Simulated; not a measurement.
Take KCl in the rock salt structure (space group Fm-3m, No. 225) as the base.

```xyz
2
Lattice="0.0000 3.1907 3.1907 3.1907 0.0000 3.1907 3.1907 3.1907 0.0000" Properties=species:S:1:pos:R:3 pbc="T T T"
K      0.0000     0.0000     0.0000
Cl     3.1907     3.1907     3.1907
```

Cartesian axes are those of the cell as printed.

Method: Kohn–Sham DFT with the PBE functional, run with PAW and 420 eV plane waves, no spin-orbit coupling.

Before the change:

Gap character: direct at Γ
Band gap: 5.05 eV

Modification: uniaxial strain ε_zz = −1.50 %, all other strain components held at zero; the atoms relax in the strained cell.

Problem. What happens to the gap character and band gap?

Solution. The gap character is still direct at Γ; the band gap goes up by 0.04 eV (5.05 eV → 5.09 eV).

No phonon test of stability was made. k-point labels follow each cell's own Brillouin zone.
